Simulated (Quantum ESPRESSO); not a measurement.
**Worked example: self-consistent single point of a (001) slab of NaI (cut from a parent of space group no. 225; 8 atoms in the cell) in Quantum ESPRESSO**

Method of the run: revPBE, GBRV 1.5 ultrasoft (PBE) pseudopotentials (plane waves; Quantum ESPRESSO).

The input file:

```fortran
&control
  calculation = 'scf'
  prefix = 'run'
  outdir = './work'
  pseudo_dir = './'
  tprnfor = .true.
  tstress = .true.
/
&system
  ibrav = 6
  celldm(1) = 8.6877985395
  celldm(3) = 4.710503906025
  nat = 8
  ntyp = 2
  ecutwfc = 40
  ecutrho = 200
  occupations = 'smearing'
  smearing = 'methfessel-paxton'
  degauss = 0.0073499
  input_dft = 'revpbe'
/
&electrons
  conv_thr = 1.0d-10
  mixing_beta = 0.4
/
ATOMIC_SPECIES
I    126.9045  i_pbe_v1.uspp.F.UPF
Na    22.9898  na_pbe_v1.5.uspp.F.UPF
ATOMIC_POSITIONS angstrom
I     2.2986925000    2.2986925000    9.2185910480
I     0.0000000000    0.0000000000    5.9999897040
I     2.2986925000    2.2986925000   15.6560102960
I     0.0000000000    0.0000000000   12.4373006720
Na    0.0000000000    0.0000000000    9.2185910480
Na    2.2986925000    2.2986925000    5.9999897040
Na    0.0000000000    0.0000000000   15.6560102960
Na    2.2986925000    2.2986925000   12.4373006720
K_POINTS automatic
4 4 1  0 0 0
```

Output, abridged:

```
     G-vector sticks info
     --------------------
     sticks:   dense  smooth     PW     G-vecs:    dense   smooth      PW
     Sum        1201     965    285               147689   105641   16717

     bravais-lattice index     =            6
     lattice parameter (alat)  =       8.6878  a.u.
     unit-cell volume          =    3088.8484 (a.u.)^3
     number of atoms/cell      =            8
     number of atomic types    =            2
     number of electrons       =        64.00
     number of Kohn-Sham states=           38
     kinetic-energy cutoff     =      40.0000  Ry
     charge density cutoff     =     200.0000  Ry
     scf convergence threshold =      1.0E-10
     mixing beta               =       0.4000
     number of iterations used =            8  plain     mixing
     Exchange-correlation= REVPBE
                           (   1   4   4   4   0   0   0)

     crystal axes: (cart. coord. in units of alat)
               a(1) = (   1.000000   0.000000   0.000000 )
               a(2) = (   0.000000   1.000000   0.000000 )
               a(3) = (   0.000000   0.000000   4.710504 )

     reciprocal axes: (cart. coord. in units 2 pi/alat)
               b(1) = (  1.000000  0.000000  0.000000 )
               b(2) = (  0.000000  1.000000  0.000000 )
               b(3) = (  0.000000  0.000000  0.212292 )

     ./i_pbe_v1.uspp.F.UPF
     Pseudo is Ultrasoft + core correction, Zval =  7.0
     Using radial grid of  893 points,  6 beta functions with:
     Q(r) pseudized with  8 coefficients,  rinner =    1.500   1.500   1.500
                                                       1.500   1.500

     ./na_pbe_v1.5.uspp.F.UPF
     Pseudo is Ultrasoft, Zval =  9.0
     Using radial grid of  819 points,  5 beta functions with:
     Q(r) pseudized with  8 coefficients,  rinner =    1.250   1.250   1.250
                                                       1.250   1.250

     atomic species   valence    mass     pseudopotential
     I                 7.00   126.90450     I ( 1.00)
     Na                9.00    22.98980     Na( 1.00)

     16 Sym. Ops., with inversion, found ( 8 have fractional translation)

   Cartesian axes

     site n.     atom                  positions (alat units)
         1        I      tau(   1) = (   0.5000000   0.5000000   2.0051814  )
         2        I      tau(   2) = (   0.0000000   0.0000000   1.3050875  )
         3        I      tau(   3) = (   0.5000000   0.5000000   3.4054164  )
         4        I      tau(   4) = (   0.0000000   0.0000000   2.7052989  )
         5        Na     tau(   5) = (   0.0000000   0.0000000   2.0051814  )
         6        Na     tau(   6) = (   0.5000000   0.5000000   1.3050875  )
         7        Na     tau(   7) = (   0.0000000   0.0000000   3.4054164  )
         8        Na     tau(   8) = (   0.5000000   0.5000000   2.7052989  )

     number of k points=     6  Methfessel-Paxton smearing, width (Ry)=  0.0073
                       cart. coord. in units 2pi/alat
        k(    1) = (   0.0000000   0.0000000   0.0000000), wk =   0.1250000
        k(    2) = (   0.0000000   0.2500000   0.0000000), wk =   0.5000000
        k(    3) = (   0.0000000  -0.5000000   0.0000000), wk =   0.2500000
        k(    4) = (   0.2500000   0.2500000   0.0000000), wk =   0.5000000
        k(    5) = (   0.2500000  -0.5000000   0.0000000), wk =   0.5000000
        k(    6) = (  -0.5000000  -0.5000000   0.0000000), wk =   0.1250000

     Dense  grid:   147689 G-vectors     FFT dimensions: (  40,  40, 192)

     Smooth grid:   105641 G-vectors     FFT dimensions: (  36,  36, 180)

     Initial potential from superposition of free atoms

     starting charge      63.9744, renormalised to      64.0000

     negative rho (up, down):  3.355E-04 0.000E+00

     Self-consistent Calculation

     iteration #  1     ecut=    40.00 Ry     beta= 0.40
     Davidson diagonalization with overlap
     ethr =  1.00E-02,  avg # of iterations =  5.7

     Threshold (ethr) on eigenvalues was too large:
     Diagonalizing with lowered threshold

     Davidson diagonalization with overlap
     ethr =  2.13E-04,  avg # of iterations =  6.0

     negative rho (up, down):  1.985E-04 0.000E+00

     total energy              =    -645.21659547 Ry
     estimated scf accuracy    <       0.13078901 Ry

     iteration #  2     ecut=    40.00 Ry     beta= 0.40
     Davidson diagonalization with overlap
     ethr =  2.04E-04,  avg # of iterations =  4.7

     negative rho (up, down):  1.138E-04 0.000E+00

     total energy              =    -645.22997269 Ry
     estimated scf accuracy    <       0.01771214 Ry

     iteration #  3     ecut=    40.00 Ry     beta= 0.40
     Davidson diagonalization with overlap
     ethr =  2.77E-05,  avg # of iterations =  6.5

     negative rho (up, down):  6.669E-05 0.000E+00

     total energy              =    -645.23290900 Ry
     estimated scf accuracy    <       0.00273239 Ry

   [... 7 blocks of this kind left out ...]

     iteration # 11     ecut=    40.00 Ry     beta= 0.40
     Davidson diagonalization with overlap
     ethr =  1.74E-12,  avg # of iterations =  3.8

     negative rho (up, down):  2.411E-05 0.000E+00

     total energy              =    -645.23351886 Ry
     estimated scf accuracy    <          2.5E-10 Ry

     iteration # 12     ecut=    40.00 Ry     beta= 0.40
     Davidson diagonalization with overlap
     ethr =  3.93E-13,  avg # of iterations =  3.3

     negative rho (up, down):  2.404E-05 0.000E+00

     End of self-consistent calculation

          k = 0.0000 0.0000 0.0000 ( 13219 PWs)   bands (ev):

   -52.0566 -52.0557 -51.6723 -51.6701 -23.9696 -23.9689 -23.9422 -23.9422
   -23.9414 -23.9414 -23.5704 -23.5704 -23.5688 -23.5681 -23.5681 -23.5658
   -12.0284 -11.9189 -11.7951 -11.7111  -2.7999  -2.3817  -1.8274  -1.7775
    -1.7775  -1.6143  -1.6143  -1.3835  -1.3835  -1.3313  -1.1748  -1.1748
     2.5850   2.9386   3.6639   3.8327   4.0288   4.6417

          k = 0.0000 0.2500 0.0000 ( 13191 PWs)   bands (ev):

   -52.0566 -52.0557 -51.6723 -51.6701 -23.9696 -23.9688 -23.9434 -23.9426
   -23.9420 -23.9412 -23.5718 -23.5702 -23.5698 -23.5681 -23.5679 -23.5658
   -11.9335 -11.8477 -11.7568 -11.7025  -2.7871  -2.6788  -2.3656  -2.3225
    -2.0364  -1.7339  -1.6503  -1.5285  -1.3868  -1.3603  -1.3181  -1.2129
     3.4207   3.5304   4.1266   4.4556   4.4858   4.8639

   [... 4 blocks of this kind left out ...]

     the Fermi energy is     0.9181 ev

!    total energy              =    -645.23351887 Ry
     estimated scf accuracy    <          8.9E-12 Ry
     smearing contrib. (-TS)   =       0.00000000 Ry
     internal energy E=F+TS    =    -645.23351887 Ry

     The total energy is F=E-TS. E is the sum of the following terms:
     one-electron contribution =   -1162.55997833 Ry
     hartree contribution      =     591.61432897 Ry
     xc contribution           =    -251.87866687 Ry
     ewald contribution        =     177.59079736 Ry

     convergence has been achieved in  12 iterations

     negative rho (up, down):  2.404E-05 0.000E+00

     Forces acting on atoms (cartesian axes, Ry/au):

     atom    1 type  1   force =     0.00000000    0.00000000   -0.00034827
     atom    2 type  1   force =     0.00000000    0.00000000   -0.01085178
     atom    3 type  1   force =     0.00000000    0.00000000    0.01085178
     atom    4 type  1   force =     0.00000000    0.00000000    0.00034827
     atom    5 type  2   force =     0.00000000    0.00000000   -0.00057576
     atom    6 type  2   force =     0.00000000    0.00000000    0.00325180
     atom    7 type  2   force =     0.00000000    0.00000000   -0.00325180
     atom    8 type  2   force =     0.00000000    0.00000000    0.00057576

     Total force =     0.016049     Total SCF correction =     0.000006

     negative rho (up, down):  2.404E-05 0.000E+00
          total   stress  (Ry/bohr**3)                   (kbar)     P=        5.69
   0.00003452   0.00000000   0.00000000            5.08        0.00        0.00
   0.00000000   0.00003452   0.00000000            0.00        5.08        0.00
   0.00000000   0.00000000   0.00004697            0.00        0.00        6.91

   JOB DONE.
```

The run converged in 12 iterations.

The starting cell comes from a database of computed structures (which also holds hypothetical and non-ambient phases and stackings), without a prior relaxation at this level. The slab is cut from that crystal, and its faces are unrelaxed. Its lattice was rescaled in the plane by a random factor within 2.5 % of one. Spin polarisation is off, though cut faces can carry moments; a gap of a slab can lie between surface states.

Cost on one core of a shared machine: roughly 80 s.
